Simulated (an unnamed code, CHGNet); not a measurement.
ZrH2 (I4/mmm, No. 139): properties by level of theory

```
level (code)         equilibrium lattice constant a (Å)  c axis length (Å)
-------------------  ----------------------------------  -----------------
CHGNet-r²SCAN                                     3.506              4.473
LDA (unnamed code)                                      3.496              4.307
PBEsol (unnamed code)                                   3.512              4.343
PBE-D3(BJ) (unnamed code)                               3.505              4.339
PBE-D4 (unnamed code)                                   3.513              4.377
r²SCAN (unnamed code)                                   3.521              4.432
```

Caveats: the relaxation could not lower the start's symmetry, so the cell can be a saddle point above a distorted one (CHGNet-r²SCAN, LDA, PBEsol, PBE-D3(BJ), PBE-D4, r²SCAN). The unnamed code's density-functional and Hartree–Fock values are scalar-relativistic unless marked +SOC, with PAW data made under PBE.

The unnamed code is a first-principles code.
